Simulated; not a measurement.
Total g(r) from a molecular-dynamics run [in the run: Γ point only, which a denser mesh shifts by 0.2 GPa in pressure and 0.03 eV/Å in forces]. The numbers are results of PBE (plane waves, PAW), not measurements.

(r (Å), g(r)): (1.02, 0.00); (1.14, 0.00); (1.26, 0.00); (1.38, 0.00); (1.50, 0.00); (1.62, 0.01); (1.74, 0.97); (1.86, 3.16); (1.98, 2.60); (2.10, 0.96); (2.22, 0.24); (2.34, 0.05); (2.46, 0.01); (2.58, 0.00); (2.70, 0.05); (2.82, 0.33); (2.94, 1.18); (3.06, 2.34); (3.18, 2.67); (3.30, 1.85); (3.42, 1.12); (3.54, 1.35); (3.66, 1.74); (3.78, 1.53); (3.90, 0.87); (4.02, 0.35); (4.14, 0.21); (4.26, 0.34); (4.38, 0.58)

Task: Which system gave this curve?
A) AlN (zinc blende; a metastable form), crystal, 1863 K
B) Ru (hcp), crystal, 304 K, 3.8 GPa
C) Si15B, liquid, 2078 K
D) InP (zinc blende), crystal, 680 K

Result: A, AlN (zinc blende; a metastable form), crystal, 1863 K
